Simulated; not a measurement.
Fe on the B site in zinc-blende BN: one set of geometries, relaxed with PBE, evaluated (PAW, plane waves to 420 eV, 500 eV under r2SCAN) with PBE, r2SCAN.

Details: 64-site cell; 2×2×2 shifted k-points; start: the B site; charged states image-corrected; no Hubbard U; finite-size errors of tenths of an eV; charge −1 is left out for a doubtful potential alignment.

```tsv
quantity	PBE	r2SCAN
host gap (eV)	4.46	4.99
ε(+1/0) above the VBM (eV)	1.85	1.84
largest moment on one atom at charge +1 (μB)	0.00	0.00
neutral formation energy against alpha boron, bcc Fe, ferromagnetic (eV)	7.18	7.12
largest moment on one atom at charge 0 (μB)	0.60	0.63
```

PBE narrows the gap by about 0.5 eV against r2SCAN, the highest level run, while the (+1/0) level stays at nearly the same height above the valence-band maximum.

The program is a first-principles code.
